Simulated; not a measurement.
Cell and atoms of alpha cristobalite, Si on a O site: The frame is taken from a snapshot of dynamics held at 1400 K (mean kinetic temperature of the stretch 1516 K), run with the CHGNet potential and a short-range wall. The name is that of the starting crystal, which the dynamics can distort; the cell is held at a set size, which can lie a per cent or two off the relaxed lattice, and any defect was built in by hand and is neutral. The stretch lasted under a few ps.

```
CELL_PARAMETERS angstrom
     10.15770     0.00000     0.00000
      0.00000    10.15770     0.00000
      0.00000     0.00000     7.09294
ATOMIC_POSITIONS crystal
  Si 0.37687 0.10162 0.66583
  Si 0.14446 0.37661 0.30358
  Si 0.39009 0.34940 0.55217
  Si 0.14575 0.16486 0.97052
  O  0.25022 0.17125 0.79033
  O  0.36373 0.19508 0.48184
  O  0.25820 0.40045 0.45132
  Si 0.42220 0.41673 0.84311
  O  0.15476 0.01935 0.06560
  O  0.99767 0.21002 0.93090
  O  0.16771 0.23350 0.19118
  O  0.52643 0.38759 0.42145
  Si 0.39477 0.62278 0.75953
  Si 0.10381 0.89315 0.19267
  Si 0.32543 0.84022 0.48599
  Si 0.14184 0.62178 0.02109
  O  0.30800 0.63282 0.95675
  O  0.30335 0.68496 0.57681
  O  0.20950 0.84647 0.34620
  O  0.33682 0.94968 0.65736
  O  0.12823 0.53215 0.21135
  O  0.03930 0.57321 0.87347
  O  0.10069 0.77912 0.03222
  O  0.47565 0.83360 0.35819
  Si 0.87528 0.14658 0.79068
  Si 0.59121 0.39881 0.20978
  Si 0.85564 0.34936 0.47574
  Si 0.58925 0.12322 0.98504
  O  0.75602 0.11431 0.95607
  O  0.81422 0.23122 0.61515
  O  0.75012 0.40639 0.30736
  O  0.88874 0.46363 0.63213
  O  0.55661 0.02145 0.14978
  O  0.51538 0.10671 0.78330
  O  0.58417 0.26786 0.07543
  O  0.99956 0.33094 0.38720
  Si 0.90557 0.59288 0.74708
  Si 0.61183 0.87832 0.26710
  Si 0.87530 0.87602 0.49113
  Si 0.64473 0.66795 0.98447
  O  0.78762 0.64180 0.90623
  O  0.90385 0.74010 0.59783
  O  0.71981 0.92150 0.43081
  O  0.93550 0.01344 0.68429
  O  0.60413 0.53530 0.09083
  O  0.52790 0.70485 0.85339
  O  0.66543 0.74232 0.16884
  O  0.97130 0.88741 0.30593
```

Level of theory: PBE, scalar-relativistic without spin-orbit coupling (plane waves to 420 eV, PAW). Sampling: a 2×2×3 Γ-centred mesh; Fermi-Dirac width 0.01 eV; collinear spin, started from moments on atoms next to the defect (it ended at a net 0.0 μB; no other start was tried, so the spin state can be metastable).

What static pressure (without the ions' kinetic part) does the frame have on this sampling and cutoff?

-0.83 GPa

Which atoms bear the largest forces, and how large is the r.m.s. force component?

O47 (6.38 eV/Å along [0.11, 0.86, 0.50]), Si15 (4.67 eV/Å along [0.86, -0.49, 0.12]), Si37 (4.61 eV/Å along [-0.24, 0.94, 0.25]), O41 (4.33 eV/Å along [0.68, -0.24, -0.70]), Si26 (4.27 eV/Å along [0.91, 0.04, 0.40]), O45 (4.21 eV/Å along [-0.44, -0.89, 0.14]), Si3 (4.04 eV/Å along [0.29, -0.06, -0.96]), O24 (3.94 eV/Å along [-0.81, -0.01, 0.58]). The r.m.s. component is 1.73 eV/Å.
